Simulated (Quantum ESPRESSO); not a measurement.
Input and output of a self-consistent single point for SbPbF7 (P-1, 18 atoms in the cell) (Quantum ESPRESSO)

Computed with PBEsol, GBRV 1.5 ultrasoft (PBESOL) pseudopotentials (plane waves; Quantum ESPRESSO).

Input:

```fortran
&CONTROL
 calculation = 'scf'
 prefix = 'sbpbf7'
 outdir = './tmp/'
 pseudo_dir = './'
 verbosity = 'high'
 tprnfor = .true.
 tstress = .true.
/
&SYSTEM
 ibrav = 0
 nat = 18
 ntyp = 3
 ecutwfc = 40
 ecutrho = 200
 occupations = 'fixed'
 nbnd = 86
/
&ELECTRONS
 conv_thr = 1.0d-10
/
ATOMIC_SPECIES
Sb   121.7600  sb_pbesol_v1.4.uspp.F.UPF
Pb   207.2000  pb_pbesol_v1.uspp.F.UPF
F     18.9984  f_pbesol_v1.4.uspp.F.UPF
ATOMIC_POSITIONS {alat}
Sb    0.2537361391    0.1587496462    0.4297342355
Sb    0.3929738207    0.9462843507    1.0865645383
Pb    0.7569863708    0.9213624352    0.3057464847
Pb   -0.1102764110    0.1836715617    1.2105522890
F     0.4017333921    0.2611885116    1.3788008009
F     0.2449765678    0.8438454853    0.1374979728
F    -0.0651365343   -0.0695726427    0.5131458310
F     0.7118464941    1.1746066396    1.0031529427
F     0.4210840731    1.4066369488    0.2602878475
F     0.2256258868   -0.3016029519    1.2560109262
F     0.4025124663    0.0718777752    0.7929939327
F     0.2441974935    1.0331562217    0.7233048411
F     0.5721721115    0.3898335535    0.3456857944
F     0.0745378483    0.7152004434    1.1706129793
F     0.0677390834    0.4732663136    0.6002420326
F     0.5789708764    0.6317676833    0.9160567412
F     0.0996405128    0.2700334047    0.0728126671
F     0.5470694470    0.8350005922    1.4434861066
K_POINTS {automatic}
5 3 3  0 0 0
CELL_PARAMETERS {angstrom}
   4.7151400000     0.0000000000     0.0000000000
  -0.0345230000     7.3833890000     0.0000000000
  -1.6312890000    -2.1729990000     7.1495610000
```

Output (repeated stretches shortened):

```
     Message from routine setup:
     using ibrav=0 with symmetry is DISCOURAGED, use correct ibrav instead
     G-vector sticks info
     --------------------
     sticks:   dense  smooth     PW     G-vecs:    dense   smooth      PW
     Sum        1981    1579    449                80225    57365    8695

     bravais-lattice index     =            0
     lattice parameter (alat)  =       8.9103  a.u.
     unit-cell volume          =    1679.6791 (a.u.)^3
     number of atoms/cell      =           18
     number of atomic types    =            3
     number of electrons       =       156.00
     number of Kohn-Sham states=           86
     kinetic-energy cutoff     =      40.0000  Ry
     charge density cutoff     =     200.0000  Ry
     scf convergence threshold =      1.0E-10
     mixing beta               =       0.7000
     number of iterations used =            8  plain     mixing
     Exchange-correlation= SLA  PW   PSX  PSC
                           (   1   4  10   8   0   0   0)

     crystal axes: (cart. coord. in units of alat)
               a(1) = (   1.000000   0.000000   0.000000 )
               a(2) = (  -0.007322   1.565890   0.000000 )
               a(3) = (  -0.345968  -0.460856   1.516299 )

     reciprocal axes: (cart. coord. in units 2 pi/alat)
               b(1) = (  1.000000  0.004676  0.229587 )
               b(2) = ( -0.000000  0.638615  0.194097 )
               b(3) = (  0.000000 -0.000000  0.659501 )

     ./sb_pbesol_v1.4.uspp.F.UPF
     Pseudo is Ultrasoft + core correction, Zval = 15.0
     Using radial grid of  891 points,  6 beta functions with:
     Q(r) pseudized with  8 coefficients,  rinner =    1.350   1.350   1.350
                                                       1.350   1.350

     ./pb_pbesol_v1.uspp.F.UPF
     Pseudo is Ultrasoft + core correction, Zval = 14.0
     Using radial grid of  899 points,  6 beta functions with:
   [... lines left out ...]
        11        F      tau(  11) = (  0.5849100  0.1998200  0.5229800  )
        12        F      tau(  12) = (  0.4150900  0.8001800  0.4770200  )
        13        F      tau(  13) = (  0.6533600  0.3160500  0.2279800  )
        14        F      tau(  14) = (  0.3466400  0.6839500  0.7720200  )
        15        F      tau(  15) = (  0.2077600  0.4187400  0.3958600  )
        16        F      tau(  16) = (  0.7922400  0.5812600  0.6041400  )
        17        F      tau(  17) = (  0.1176200  0.1865800  0.0480200  )
        18        F      tau(  18) = (  0.8823800  0.8134200  0.9519800  )

     number of k points=    23
                       cart. coord. in units 2pi/alat
        k(    1) = (   0.0000000   0.0000000   0.0000000), wk =   0.0444444
        k(    2) = (   0.0000000   0.0000000   0.2198335), wk =   0.0888889
        k(    3) = (   0.0000000   0.2128715   0.0646990), wk =   0.0888889
   [... 20 lines left out ...]

     Dense  grid:    80225 G-vectors     FFT dimensions: (  45,  64,  72)

     Smooth grid:    57365 G-vectors     FFT dimensions: (  36,  60,  60)

     Initial potential from superposition of free atoms

     starting charge     153.9957, renormalised to     156.0000

     negative rho (up, down):  3.212E-02 0.000E+00
     Self-consistent Calculation

     iteration #  1     ecut=    40.00 Ry     beta= 0.70
     Davidson diagonalization with overlap

---- Real-time Memory Report at c_bands before calling an iterative solver
           337 MiB given to the printing process from OS
           308 MiB allocation reported by mallinfo(arena+hblkhd)
------------------
     ethr =  1.00E-02,  avg # of iterations =  2.0

     negative rho (up, down):  2.775E-02 0.000E+00

     total energy              =   -1376.22735089 Ry
     estimated scf accuracy    <       1.76554261 Ry

     iteration #  2     ecut=    40.00 Ry     beta= 0.70
     Davidson diagonalization with overlap

---- Real-time Memory Report at c_bands before calling an iterative solver
           571 MiB given to the printing process from OS
           348 MiB allocation reported by mallinfo(arena+hblkhd)
------------------
     ethr =  1.13E-03,  avg # of iterations =  3.0

     negative rho (up, down):  2.873E-02 0.000E+00

     total energy              =   -1376.67954838 Ry
   [... lines left out ...]
     estimated scf accuracy    <       0.02548559 Ry

   [... 9 blocks of this kind left out ...]

     iteration # 13     ecut=    40.00 Ry     beta= 0.70
     Davidson diagonalization with overlap

---- Real-time Memory Report at c_bands before calling an iterative solver
           601 MiB given to the printing process from OS
           362 MiB allocation reported by mallinfo(arena+hblkhd)
------------------
     ethr =  4.47E-13,  avg # of iterations =  2.9

     negative rho (up, down):  2.882E-02 0.000E+00

     total energy              =   -1376.99525194 Ry
     estimated scf accuracy    <          1.3E-10 Ry

     iteration # 14     ecut=    40.00 Ry     beta= 0.70
     Davidson diagonalization with overlap

---- Real-time Memory Report at c_bands before calling an iterative solver
           601 MiB given to the printing process from OS
           362 MiB allocation reported by mallinfo(arena+hblkhd)
------------------
     ethr =  1.00E-13,  avg # of iterations =  5.0

     negative rho (up, down):  2.882E-02 0.000E+00
     End of self-consistent calculation

          k = 0.0000 0.0000 0.0000 (  7167 PWs)   bands (ev):

   -24.6603 -24.6602 -24.6526 -24.6517 -24.1211 -24.1210 -24.1135 -24.1130
   -24.1069 -24.1067 -18.6576 -18.4375 -17.6773 -17.6400 -17.6243 -17.4942
   -17.4399 -17.4258 -16.6279 -16.5564 -16.4935 -16.4798 -16.3129 -15.9647
   -10.1615 -10.1395 -10.1370 -10.1366 -10.1301 -10.1251 -10.1142 -10.0880
   -10.0451  -9.8733  -4.3356  -4.0997  -2.0086  -1.3044  -1.0445  -1.0253
    -0.9591  -0.8691  -0.7966  -0.3709   0.4677   0.4783   0.6851   0.7179
     0.7533   0.9550   1.1813   1.2058   1.2339   1.2950   1.4291   1.4578
     1.5841   1.5949   1.6727   1.7693   1.8339   1.8890   1.9311   2.0439
     2.1061   2.1420   2.1842   2.2405   2.2989   2.4293   2.4889   2.5173
     2.5681   2.6447   2.6476   3.0142   3.0932   3.7918   8.3678   8.7483
    10.0610  10.3629  10.5140  10.9851  11.3273  11.7710

     occupation numbers
     1.0000   1.0000   1.0000   1.0000   1.0000   1.0000   1.0000   1.0000
     1.0000   1.0000   1.0000   1.0000   1.0000   1.0000   1.0000   1.0000
     1.0000   1.0000   1.0000   1.0000   1.0000   1.0000   1.0000   1.0000
     1.0000   1.0000   1.0000   1.0000   1.0000   1.0000   1.0000   1.0000
     1.0000   1.0000   1.0000   1.0000   1.0000   1.0000   1.0000   1.0000
     1.0000   1.0000   1.0000   1.0000   1.0000   1.0000   1.0000   1.0000
     1.0000   1.0000   1.0000   1.0000   1.0000   1.0000   1.0000   1.0000
     1.0000   1.0000   1.0000   1.0000   1.0000   1.0000   1.0000   1.0000
     1.0000   1.0000   1.0000   1.0000   1.0000   1.0000   1.0000   1.0000
     1.0000   1.0000   1.0000   1.0000   1.0000   1.0000   0.0000   0.0000
     0.0000   0.0000   0.0000   0.0000   0.0000   0.0000

          k = 0.0000 0.0000 0.2198 (  7152 PWs)   bands (ev):

   -24.6603 -24.6602 -24.6524 -24.6519 -24.1210 -24.1210 -24.1134 -24.1130
   -24.1069 -24.1067 -18.6091 -18.5004 -17.6982 -17.6243 -17.5749 -17.5227
   -17.4430 -17.4238 -16.6104 -16.5709 -16.5005 -16.4749 -16.3119 -15.9669
   -10.1600 -10.1406 -10.1368 -10.1357 -10.1300 -10.1238 -10.1148 -10.0888
   [... lines left out ...]
     highest occupied, lowest unoccupied level (ev):     3.7918    7.8519
!    total energy              =   -1376.99525194 Ry
   [... lines left out ...]
     atom    7 type  3   force =    -0.01267496   -0.00985260    0.00320833
     atom    8 type  3   force =     0.01267496    0.00985260   -0.00320833
     atom    9 type  3   force =     0.00728695   -0.01317244   -0.00580255
     atom   10 type  3   force =    -0.00728695    0.01317244    0.00580255
     atom   11 type  3   force =     0.00551129   -0.00265349    0.01465548
     atom   12 type  3   force =    -0.00551129    0.00265349   -0.01465548
     atom   13 type  3   force =     0.01318109    0.01092622   -0.00310051
     atom   14 type  3   force =    -0.01318109   -0.01092622    0.00310051
     atom   15 type  3   force =    -0.00825920    0.01199536    0.00693181
     atom   16 type  3   force =     0.00825920   -0.01199536   -0.00693181
     atom   17 type  3   force =    -0.00568967    0.00498485   -0.01555790
     atom   18 type  3   force =     0.00568967   -0.00498485    0.01555790

     Total force =     0.058407     Total SCF correction =     0.000017

     negative rho (up, down):  2.882E-02 0.000E+00
          total   stress  (Ry/bohr**3)                   (kbar)     P=       20.26
   0.00012921   0.00000130   0.00000133           19.01        0.19        0.20
   0.00000130   0.00013828  -0.00000004            0.19       20.34       -0.01
   0.00000133  -0.00000004   0.00014564            0.20       -0.01       21.42

   JOB DONE.
```

The run converged in 14 iterations.

The starting cell comes from a database of computed structures (which also holds hypothetical and non-ambient phases and stackings), without a prior relaxation at this level. Spin-orbit coupling is off.

Cost on one core of a shared machine: roughly 6 min.
